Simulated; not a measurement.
**A worked fit of the energy of slabs against their depth, with one run withheld: the (001) slab of Ag (cut from a parent of space group no. 225; 4 atoms in the cell)**

```
Ag
1.0
    2.90653     0.00000     0.00000
   -2.90653     2.90653     0.00000
    0.00000     0.00000    20.16570
Ag
4
Cartesian
  0.00000   0.00000   9.05521
 -1.45326   1.45326   7.00000
  0.00000   0.00000  13.16570
 -1.45326   1.45326  11.11049
```
(The smallest cell of the table.)

Level of theory: PBE, PAW files (plane waves).

Base settings: basis.ecutwfc = 420 eV; kpoints.mp_grid.grid = 14 14 1; hamiltonian.xc = pbe; hamiltonian.pseudopotentials = {kind: paw} (the program's default PAW files); scf.occupations.method = fermi_dirac; scf.occupations.width = 0.1 eV.

The starting cell has typed, rounded lattice constants, without a prior relaxation at this level. The slab is cut from that crystal, and its faces are unrelaxed. Its lattice was rescaled by up to half a per cent.

Deep slabs follow E = 2Aγ + N·e, so a straight line through E against N gives the surface energy without a separate bulk run; a round N·e is taken off to keep the numbers short. The area A is 8.448 Å².

| atoms N | E − N·(-7590.553 eV) (eV) |
|---|---|
| 4 | 0.6186 |
| 6 | 0.4925 |
| 8 | 0.3684 |
| 10 | 0.2453 |
| 12 | ? |
| 14 | -0.0015 |

Problem. Fit the line to the 5 rows given and predict the withheld one.

Solution. Means: x̄ = 8.4000, ȳ = 0.34466. Σ(x − x̄)(y − ȳ) = -3.667 and Σ(x − x̄)² = 59.20, so b = -0.06194 and a = ȳ − b·x̄ = 0.86496; γ = a/2A = 0.820 J/m² (unrelaxed) and e = -7590.6149 eV per atom. The largest residual of the fitted rows is 0.0014. At x = 12 the line gives 0.1217 eV. The run gave 0.1224 eV, a miss of 0.0007 eV. The table is a window of a longer ladder. The rows were chosen because the form fits them, the withheld one included, so this shows the method and is no test of the form.

Left out of this page: 1 run of the series outside the window shown, repeating another row's setting, or not comparable.

Keys are those of the program.
